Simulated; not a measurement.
Start from InSb in the zinc blende structure (space group F-43m, No. 216; a = 6.5559 Å).

The other end (x = 1) is InAs in the zinc blende structure (space group F-43m, No. 216): 28.50 Å³/atom, gap 0.08 eV.

Level of theory: Kohn–Sham DFT with the r2SCAN functional, run with PAW and 500 eV plane waves, spin-orbit coupling left out.

One thing is altered: a fraction x = 0.25 of the Sb sites is given to As, ordered in a cell of 8 atoms (starting symmetry P-4m2) and fully relaxed.

Starting cell:

```xyz
8
Lattice="0.0000 -3.2250 -3.2250 0.0000 -3.2250 3.2250 -12.8999 0.0000 0.0000" Properties=species:S:1:pos:R:3 pbc="T T T"
Sb    -8.0625    -4.8375     1.6125
As    -4.8375    -4.8375    -1.6125
Sb    -1.6125    -1.6125    -1.6125
Sb   -11.2875    -4.8375    -1.6125
In     0.0000     0.0000     0.0000
In    -9.6750    -3.2250     0.0000
In    -6.4500    -3.2250    -3.2250
In    -3.2250    -3.2250     0.0000
```

What does the calculation give for the mean first-shell distances, mixing energy and deviation of the volume from the linear after the change?

The mean first-shell distances comes out as Sb–In 2.822 Å (end compound 2.839 Å), As–In 2.701 Å (end compound 2.645 Å); the mixing energy is +0.02 eV/atom (to 0.01 eV only: unlike meshes or grids); the deviation of the volume from the linear (Vegard-type) interpolation amounts to -0.2 %.

Each cell is one ordered arrangement of few atoms, which overstates ordering effects compared with a random alloy. With Sb present, leaving out spin-orbit coupling can change the band edges. No phonon test of stability was made. All final runs are without spin polarisation. A zero or small gap of In4Sb3As, InSb and InAs can be the functional's error rather than a property of the material.
